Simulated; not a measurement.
Consider Na2S in the anti-fluorite structure (space group Fm-3m, No. 225; a = 6.568 Å). Axes: x, y, z lie along the cube axes.

Method: PBE, PAW, 420 eV (no spin-orbit coupling).

Modification: uniaxial strain ε_zz = −1.00 %, all other strain components held at zero; the atoms relax in the strained cell.

**Question.** Predict the stress tensor and what it implies for the stiffness.

**Answer.** Stress of the strained cell less that of the base (GPa, compression positive):
```
   0.16    0.00    0.00
   0.00    0.16    0.00
   0.00    0.00    0.54
```

Then −Δσ_ii/ε with ε = -0.0100 gives relaxed-ion elastic constants: C33 ≈ 54 GPa.

Whether these cells are dynamically stable was not tested.
